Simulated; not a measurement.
A periodic model of amorphous Zr26O54 on rock-salt TiN (111): The frame is taken from a snapshot of dynamics held at 1440 K (mean kinetic temperature of the stretch 1353 K), run with the CHGNet potential and a short-range wall. O and N atoms were pushed apart under 1.9 Å during the dynamics, to hinder bonds among them. The film was packed at a set density and make-up, and crystal atoms are held in the hot stages. The stretch lasted under a few ps.

```yaml
crystal:
  lattice:
    - [9.00904, 0.00000, 0.00000]
    - [0.00000, 10.40274, 0.00000]
    - [0.00000, 0.00000, 19.39776]
  atoms:
    - { symbol: N, position: [0.16996, 0.07131, 0.02678] }
    - { symbol: N, position: [0.00670, 0.32054, 0.00951] }
    - { symbol: N, position: [0.18402, 0.60443, 0.00193] }
    - { symbol: N, position: [0.98233, 0.84334, 0.01004] }
    - { symbol: N, position: [0.47616, 0.09517, 0.01210] }
    - { symbol: N, position: [0.35497, 0.33673, 0.03177] }
    - { symbol: N, position: [0.49647, 0.57229, 0.02163] }
    - { symbol: N, position: [0.30898, 0.82097, 0.01440] }
    - { symbol: N, position: [0.83984, 0.07334, 0.01626] }
    - { symbol: N, position: [0.69671, 0.32089, 0.00875] }
    - { symbol: N, position: [0.85028, 0.55650, 0.01846] }
    - { symbol: N, position: [0.64213, 0.82631, 0.02287] }
    - { symbol: N, position: [0.00000, 0.00000, 0.14187] }
    - { symbol: N, position: [0.16667, 0.25000, 0.14187] }
    - { symbol: N, position: [0.00000, 0.50000, 0.14187] }
    - { symbol: N, position: [0.16667, 0.75000, 0.14187] }
    - { symbol: N, position: [0.33333, 0.00000, 0.14187] }
    - { symbol: N, position: [0.50000, 0.25000, 0.14187] }
    - { symbol: N, position: [0.33333, 0.50000, 0.14187] }
    - { symbol: N, position: [0.50000, 0.75000, 0.14187] }
    - { symbol: N, position: [0.66666, 0.00000, 0.14187] }
    - { symbol: N, position: [0.83333, 0.25000, 0.14187] }
    - { symbol: N, position: [0.66666, 0.50000, 0.14187] }
    - { symbol: N, position: [0.83333, 0.75000, 0.14187] }
    - { symbol: N, position: [0.17746, 0.42736, 0.25363] }
    - { symbol: N, position: [0.00693, 0.16610, 0.26250] }
    - { symbol: N, position: [0.16298, 0.91998, 0.26795] }
    - { symbol: N, position: [0.00226, 0.66993, 0.26477] }
    - { symbol: N, position: [0.46588, 0.42211, 0.27567] }
    - { symbol: N, position: [0.35310, 0.17142, 0.26706] }
    - { symbol: N, position: [0.50820, 0.91102, 0.25841] }
    - { symbol: N, position: [0.32687, 0.67379, 0.26529] }
    - { symbol: N, position: [0.83011, 0.44360, 0.26652] }
    - { symbol: N, position: [0.67008, 0.15869, 0.28143] }
    - { symbol: N, position: [0.84168, 0.93487, 0.27396] }
    - { symbol: N, position: [0.66601, 0.67142, 0.26559] }
    - { symbol: Ti, position: [0.99506, 0.15549, 0.06942] }
    - { symbol: Ti, position: [0.19292, 0.41914, 0.07756] }
    - { symbol: Ti, position: [0.96947, 0.67174, 0.07492] }
    - { symbol: Ti, position: [0.15745, 0.90109, 0.07247] }
    - { symbol: Ti, position: [0.32328, 0.17250, 0.07683] }
    - { symbol: Ti, position: [0.52617, 0.41556, 0.08252] }
    - { symbol: Ti, position: [0.33790, 0.66215, 0.06898] }
    - { symbol: Ti, position: [0.48272, 0.91987, 0.07626] }
    - { symbol: Ti, position: [0.67473, 0.16955, 0.06921] }
    - { symbol: Ti, position: [0.83218, 0.39554, 0.08110] }
    - { symbol: Ti, position: [0.66441, 0.65689, 0.06133] }
    - { symbol: Ti, position: [0.81863, 0.92988, 0.08436] }
    - { symbol: Ti, position: [0.16667, 0.08333, 0.20507] }
    - { symbol: Ti, position: [0.00000, 0.33333, 0.20507] }
    - { symbol: Ti, position: [0.16667, 0.58334, 0.20507] }
    - { symbol: Ti, position: [0.00000, 0.83334, 0.20507] }
    - { symbol: Ti, position: [0.50000, 0.08333, 0.20507] }
    - { symbol: Ti, position: [0.33333, 0.33333, 0.20507] }
    - { symbol: Ti, position: [0.50000, 0.58334, 0.20507] }
    - { symbol: Ti, position: [0.33333, 0.83334, 0.20507] }
    - { symbol: Ti, position: [0.83333, 0.08333, 0.20507] }
    - { symbol: Ti, position: [0.66666, 0.33333, 0.20507] }
    - { symbol: Ti, position: [0.83333, 0.58334, 0.20507] }
    - { symbol: Ti, position: [0.66666, 0.83334, 0.20507] }
    - { symbol: Ti, position: [0.02848, 0.01061, 0.34111] }
    - { symbol: Ti, position: [0.16461, 0.24684, 0.31052] }
    - { symbol: Ti, position: [0.00148, 0.47993, 0.32699] }
    - { symbol: Ti, position: [0.18856, 0.76163, 0.33599] }
    - { symbol: Ti, position: [0.33841, 0.01695, 0.32539] }
    - { symbol: Ti, position: [0.50672, 0.27125, 0.33185] }
    - { symbol: Ti, position: [0.32330, 0.51574, 0.34484] }
    - { symbol: Ti, position: [0.49341, 0.76153, 0.32918] }
    - { symbol: Ti, position: [0.65384, 0.00284, 0.33894] }
    - { symbol: Ti, position: [0.83542, 0.24279, 0.32980] }
    - { symbol: Ti, position: [0.68797, 0.51830, 0.33177] }
    - { symbol: Ti, position: [0.87266, 0.79233, 0.33157] }
    - { symbol: Zr, position: [0.72159, 0.44555, 0.70604] }
    - { symbol: Zr, position: [0.83302, 0.21305, 0.93731] }
    - { symbol: Zr, position: [0.99263, 0.37573, 0.61537] }
    - { symbol: Zr, position: [0.63323, 0.71171, 0.79431] }
    - { symbol: Zr, position: [0.46290, 0.10822, 0.51035] }
    - { symbol: Zr, position: [0.48499, 0.73363, 0.47488] }
    - { symbol: Zr, position: [0.81156, 0.83807, 0.94338] }
    - { symbol: Zr, position: [0.99092, 0.15156, 0.48101] }
    - { symbol: Zr, position: [0.31399, 0.42100, 0.51273] }
    - { symbol: Zr, position: [0.00067, 0.51938, 0.94020] }
    - { symbol: Zr, position: [0.96539, 0.95800, 0.76961] }
    - { symbol: Zr, position: [0.11786, 0.21075, 0.83609] }
    - { symbol: Zr, position: [0.08340, 0.67644, 0.50123] }
    - { symbol: Zr, position: [0.49268, 0.91521, 0.64159] }
    - { symbol: Zr, position: [0.14187, 0.90820, 0.60167] }
    - { symbol: Zr, position: [0.27626, 0.98247, 0.94936] }
    - { symbol: Zr, position: [0.35123, 0.66045, 0.92293] }
    - { symbol: Zr, position: [0.31496, 0.86624, 0.78844] }
    - { symbol: Zr, position: [0.29536, 0.21554, 0.65712] }
    - { symbol: Zr, position: [0.80099, 0.07266, 0.62624] }
    - { symbol: Zr, position: [0.71894, 0.68657, 0.59784] }
    - { symbol: Zr, position: [0.46972, 0.26943, 0.93463] }
    - { symbol: Zr, position: [0.34962, 0.45544, 0.79269] }
    - { symbol: Zr, position: [0.58395, 0.05720, 0.79617] }
    - { symbol: Zr, position: [0.70797, 0.43985, 0.47925] }
    - { symbol: Zr, position: [0.96496, 0.59407, 0.78279] }
    - { symbol: O, position: [0.96182, 0.08010, 0.86709] }
    - { symbol: O, position: [0.08702, 0.20318, 0.63288] }
    - { symbol: O, position: [0.24648, 0.78168, 0.53574] }
    - { symbol: O, position: [0.71017, 0.88917, 0.61097] }
    - { symbol: O, position: [0.99012, 0.83423, 0.40469] }
    - { symbol: O, position: [0.81186, 0.25714, 0.66209] }
    - { symbol: O, position: [0.28715, 0.16334, 0.90122] }
    - { symbol: O, position: [0.77142, 0.05520, 0.73964] }
    - { symbol: O, position: [0.94915, 0.35816, 0.86061] }
    - { symbol: O, position: [0.94262, 0.00567, 0.53706] }
    - { symbol: O, position: [0.98791, 0.75800, 0.58610] }
    - { symbol: O, position: [0.75047, 0.53624, 0.80110] }
    - { symbol: O, position: [0.68548, 0.34153, 0.37780] }
    - { symbol: O, position: [0.84830, 0.55933, 0.39242] }
    - { symbol: O, position: [0.53986, 0.85687, 0.73546] }
    - { symbol: O, position: [0.77235, 0.46998, 0.59724] }
    - { symbol: O, position: [0.56552, 0.71014, 0.89074] }
    - { symbol: O, position: [0.10389, 0.50145, 0.54186] }
    - { symbol: O, position: [0.97358, 0.97109, 0.66621] }
    - { symbol: O, position: [0.01612, 0.30445, 0.37295] }
    - { symbol: O, position: [0.66260, 0.63248, 0.69334] }
    - { symbol: O, position: [0.88919, 0.30790, 0.51173] }
    - { symbol: O, position: [0.16941, 0.10135, 0.39073] }
    - { symbol: O, position: [0.28598, 0.85381, 0.67580] }
    - { symbol: O, position: [0.20727, 0.21815, 0.50750] }
    - { symbol: O, position: [0.93667, 0.76604, 0.73871] }
    - { symbol: O, position: [0.36528, 0.82458, 0.39294] }
    - { symbol: O, position: [0.38062, 0.36930, 0.60732] }
    - { symbol: O, position: [0.39881, 0.64917, 0.78645] }
    - { symbol: O, position: [0.66763, 0.81679, 0.38073] }
    - { symbol: O, position: [0.50013, 0.58317, 0.38431] }
    - { symbol: O, position: [0.32732, 0.58717, 0.48705] }
    - { symbol: O, position: [0.31872, 0.05101, 0.59331] }
    - { symbol: O, position: [0.16752, 0.04768, 0.76854] }
    - { symbol: O, position: [0.39766, 0.45502, 0.90310] }
    - { symbol: O, position: [0.88556, 0.67212, 0.89499] }
    - { symbol: O, position: [0.14708, 0.56762, 0.84653] }
    - { symbol: O, position: [0.50788, 0.74918, 0.59223] }
    - { symbol: O, position: [0.53946, 0.32743, 0.49509] }
    - { symbol: O, position: [0.99245, 0.45979, 0.71039] }
    - { symbol: O, position: [0.69022, 0.63232, 0.50312] }
    - { symbol: O, position: [0.47161, 0.11913, 0.70987] }
    - { symbol: O, position: [0.48683, 0.08723, 0.39779] }
    - { symbol: O, position: [0.29779, 0.33915, 0.37783] }
    - { symbol: O, position: [0.82680, 0.07865, 0.39871] }
    - { symbol: O, position: [0.14832, 0.56978, 0.38383] }
    - { symbol: O, position: [0.24655, 0.31196, 0.75479] }
    - { symbol: O, position: [0.54063, 0.41435, 0.74763] }
    - { symbol: O, position: [0.50505, 0.91565, 0.50744] }
    - { symbol: O, position: [0.77256, 0.90578, 0.84262] }
    - { symbol: O, position: [0.42837, 0.96360, 0.85416] }
    - { symbol: O, position: [0.58091, 0.11434, 0.59256] }
    - { symbol: O, position: [0.21393, 0.81832, 0.88701] }
    - { symbol: O, position: [0.61923, 0.21614, 0.87153] }
```

The numbers are results of PBE, scalar-relativistic without spin-orbit coupling (plane waves to 420 eV, PAW), not measurements. Sampling: a 2×2×1 Γ-centred mesh; Fermi-Dirac width 0.1 eV; no spin polarisation.

Problem. What static pressure (without the ions' kinetic part) does the frame have on this sampling and cutoff?

Solution. 1.74 GPa

Problem. List the forces that the calculation returns.

Solution. 
```
atom     Fx     Fy     Fz
----  -----  -----  -----
N1    -0.73   0.32  -0.69
N2    -0.67  -0.07  -0.11
N3    -1.47  -2.43   0.12
N4     0.47  -0.74   1.82
N5     0.23  -0.83  -0.52
N6    -1.06  -0.45  -1.25
N7     0.21   1.09  -0.39
N8     2.12   1.17  -0.24
N9    -1.39   0.32  -1.41
N10   -2.25  -0.14  -0.57
N11   -0.93   2.09   0.50
N12    1.82   0.70  -0.86
N13   -0.47  -0.04  -0.16
N14   -0.15   0.33  -0.65
N15    0.28   0.14  -0.52
N16   -0.33  -0.22  -0.62
N17   -0.09  -0.15  -0.18
N18    0.82  -0.26   0.20
N19    0.81   0.54  -0.24
N20   -0.08  -0.05  -0.37
N21   -1.33   0.76   0.08
N22   -0.06  -1.54  -0.09
N23    1.13   0.53   0.63
N24   -0.64   0.34  -0.44
N25   -1.68  -1.92   3.59
N26   -1.98  -1.06   0.48
N27    1.02   0.03   0.81
N28   -0.19   0.64   1.75
N29    3.29   0.66  -0.81
N30   -1.07  -0.01  -0.06
N31   -1.17   1.70   2.89
N32    0.88  -0.92   1.24
N33    0.20  -4.35   0.52
N34   -1.13   0.81  -2.33
N35   -0.25  -0.61  -0.49
N36    0.39  -0.05   0.68
Ti37   1.78   1.43   1.36
Ti38  -1.69  -0.68  -1.12
Ti39   2.68  -0.31  -0.11
Ti40  -2.09   0.08   2.22
Ti41   1.36  -0.25   0.15
Ti42  -2.39  -0.76  -1.39
Ti43  -0.57   0.01   2.18
Ti44   1.77  -0.19  -0.33
Ti45  -2.04  -1.43   1.68
Ti46   1.34   2.52  -1.43
Ti47  -0.25   0.35   1.09
Ti48   1.46  -1.88  -0.42
Ti49   0.22  -0.98  -1.17
Ti50  -0.65   0.83  -1.50
Ti51  -0.52   1.81  -1.02
Ti52   0.57   0.60  -0.56
Ti53   1.20   0.15  -0.49
Ti54   0.78  -0.32  -0.98
Ti55  -0.92  -0.01  -0.32
Ti56  -0.62   0.24   0.10
Ti57   0.40   0.35   0.28
Ti58   0.06  -0.19   0.82
Ti59  -0.25   1.34  -1.57
Ti60   0.44  -0.77  -1.02
Ti61  -1.59  -0.89  -2.42
Ti62   2.04   1.29   2.82
Ti63  -0.21   0.66  -0.31
Ti64  -1.63  -0.18  -1.70
Ti65   0.30  -1.69   0.72
Ti66  -1.41  -1.11  -0.33
Ti67   1.05  -1.46  -2.84
Ti68   1.91  -1.48  -4.42
Ti69   0.31  -0.62  -0.01
Ti70   0.68  -0.14  -0.97
Ti71  -0.92   0.63  -1.52
Ti72  -2.75  -4.08   0.40
Zr73   1.05  -1.95  -0.92
Zr74   1.19   1.73   0.46
Zr75  -1.85  -0.87  -0.95
Zr76   0.53  -0.05   1.86
Zr77  -1.39  -0.55  -1.85
Zr78  -0.51   1.91   1.51
Zr79  -0.89  -1.14  -0.83
Zr80   2.42   1.08  -2.84
Zr81  -0.61  -6.56   0.32
Zr82   0.74  -0.98   0.72
Zr83  -3.11  -0.87   0.61
Zr84  -0.33   0.35   0.32
Zr85   0.53   0.86  -0.66
Zr86   0.08   2.11  -3.19
Zr87  -1.36  -0.25   0.18
Zr88   1.74  -0.59  -0.47
Zr89  -0.28  -0.84   0.13
Zr90  -1.35  -2.08  -0.72
Zr91   2.27   0.03   0.60
Zr92   0.57   0.19   0.34
Zr93   1.37   2.51   1.96
Zr94  -1.83   1.34   4.32
Zr95   1.32   2.93   2.68
Zr96   1.53   1.02  -0.61
Zr97   2.02  -1.67   0.52
Zr98   0.96   1.20   2.44
O99    0.74   1.05  -0.23
O100  -0.64   1.07   0.11
O101  -0.64   1.33  -0.75
O102   0.89   0.29   1.17
O103   2.20  -0.11   0.59
O104   0.12   1.55  -0.09
O105  -0.96   1.77  -1.51
O106   0.06   0.12  -0.61
O107   1.28  -1.11   0.73
O108   0.41   0.91   1.02
O109  -0.79  -1.53  -1.47
O110   1.25   0.35  -0.36
O111  -0.48   0.86   2.21
O112  -0.18  -0.31   0.80
O113   0.08   1.21   2.45
O114   0.34   1.44  -0.08
O115  -0.49   0.35   0.14
O116  -0.95  -1.27   1.18
O117   1.39   0.01   0.32
O118  -1.58   1.98   1.99
O119   0.15  -0.07  -0.77
O120  -0.85   0.38   0.37
O121   0.00  -0.64   0.06
O122  -1.34  -0.18   1.02
O123   0.49   0.97   0.03
O124   0.36  -0.78   1.58
O125  -2.02   0.74   1.98
O126  -1.26  -0.21   0.89
O127  -0.09   1.37   0.03
O128   0.18   0.80   0.75
O129   1.16   0.72   1.18
O130   1.23   3.03  -1.07
O131  -0.69  -1.05  -0.03
O132   0.45  -0.23   0.72
O133  -0.09  -0.68  -2.34
O134   0.66  -0.09  -0.93
O135   0.14  -0.52  -0.53
O136  -0.30  -3.30  -0.79
O137  -1.17   0.21  -0.03
O138  -0.71   0.33  -1.02
O139  -1.21  -0.03  -1.75
O140  -0.27  -1.03   1.89
O141   0.65   0.69  -0.14
O142   2.22   1.19   1.37
O143   1.52   1.30  -0.21
O144  -0.56   2.04   1.41
O145  -1.53  -1.84  -0.60
O146  -2.56  -1.41   0.50
O147  -0.19   1.85  -0.46
O148  -1.19  -0.45  -0.57
O149   1.24   0.88   0.13
O150   1.75  -0.17  -0.16
O151   0.44   0.31  -1.98
O152   2.12  -2.13  -2.24
```
(forces in eV/Å)
